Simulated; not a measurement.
Effective masses and thermopower of Mg$_{2}$Ge under load (space group I4/mmm)

Data:

```yaml
crystal:
  lattice:
    - [0.00000, 3.17938, 3.21069]
    - [3.17938, 0.00000, 3.21069]
    - [3.17938, 3.17938, 0.00000]
  atoms:
    - { symbol: Mg, position: [0.75000, 0.75000, 0.75000] }
    - { symbol: Mg, position: [0.25000, 0.25000, 0.25000] }
    - { symbol: Ge, position: [0.00000, 0.00000, 0.00000] }
```

Computed with r2SCAN with spin-orbit coupling, rigid bands (plane waves, PAW). Condition of this run: uniaxial stress zz = -1 GPa (compression positive) (the target of the relaxation). How the cell was made: cell and atoms relaxed with r2SCAN, then loaded as said.

The band gap is 0.35 eV, the electron conductivity mass (300 K, dilute) is 0.30 (x), 0.30 (y), 0.23 (z) mₑ and the hole conductivity mass (300 K, dilute) comes out as 0.43 (x), 0.43 (y), 0.49 (z) mₑ. The effective density of states N_c (300 K) is 8.5e18 cm⁻³, the effective density of states N_v (300 K) comes out as 1.2e19 cm⁻³ and the density-of-states mass, electrons is 0.49 mₑ. The density-of-states mass, holes is 0.62 mₑ. The Seebeck coefficient, n-type 1e19 cm⁻³, 300 K comes out as -222 μV/K and the Seebeck coefficient, p-type 1e19 cm⁻³, 300 K comes out as 306 μV/K. The best p-type power factor at 300 K for τ = 10 fs (best axis; densities from 1e16 to 1e21 cm⁻³ tried, whether or not they can be reached) is 14.6 μW/(cm·K²) at 3e20 cm⁻³.

Rigid bands; masses and Seebeck coefficients take one relaxation time τ for all states and one kind of carrier; polarons and phonon drag are left out.
